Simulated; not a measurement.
# Thickness series in FeO

Base system: FeO in the rock salt structure (space group Fm-3m, No. 225; a = 4.3090 Å; ferromagnetic). Axes: x, y, z lie along the cube axes.

Free-standing slabs (2 atom(s) a layer) normal to the z axis with 15 Å of vacuum; in-plane cell held at bulk.

Level of theory: PBE, PAW, cutoff 420 eV, scalar-relativistic without spin-orbit coupling.

Notes on the quantities. layer's space group: with vacuum.

```json
[
 {"case": "base", "shortest interatomic distance": "4.071 bohr", "largest site moment": "3.45 μB", "layer's space group": "–"},
 {"case": "1 layer", "shortest interatomic distance": "4.071 bohr", "largest site moment": "3.31 μB", "layer's space group": "P4/mmm (No. 123)"},
 {"case": "2 layers", "shortest interatomic distance": "3.969 bohr", "largest site moment": "3.37 μB", "layer's space group": "P4/nmm (No. 129)"},
 {"case": "3 layers", "shortest interatomic distance": "3.908 bohr", "largest site moment": "3.41 μB", "layer's space group": "P4/mmm (No. 123)"}
]
```

Stability against distortions was not tested. No Hubbard U is applied and the magnetic state is the run's own (FeO ferromagnetic); other magnetic orders, which need larger cells, were not tried and can change the gap. In its common phase, real FeO is an antiferromagnetic insulator at low temperature.
